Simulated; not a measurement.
Surface: Si(111) 1x1 surface, 6 top atoms, 3 bilayers, bottom bilayer H-capped and fixed, every top atom capped by F; cell 11.5 x 6.6 Å; about 7 Å thick over the host's atoms, 18 atoms held. Level of theory: PBE-D3(BJ) (plane waves to 420 eV, PAW). Sampling: 1x2x1 k points. Some slab states were started with spin and the others were run without it. Results hold for this slab, coverage and mesh. No zero-point or entropy terms are included. Each state was relaxed from one prepared geometry.

One H a cell is brought to Si(111):F. Relaxed result near the molecule:

```csv
atom,x (Å),y (Å),z (Å)
Si(17),5.706,3.402,9.494
Si(18),5.750,1.156,8.789
F(31),5.661,3.442,11.114
Si(32),7.667,0.656,10.041
Si(33),9.629,3.401,9.493
Si(34),9.584,1.156,8.788
F(46),7.667,-0.705,10.944
F(47),9.674,3.438,11.113
H(d0),7.666,1.733,11.078
```

Task: What is the energy change on arrival against the free H and the slab before, and how much of it is dispersion?

Result: -0.91 eV (negative: bound); the D3 term gives -0.11 eV of it, the free H being spin-polarised. Bonds to the surface: Si(32)-H(d0) 1.50 Å. A bond of the molecule or of the site has already stretched, broken or formed on arrival.
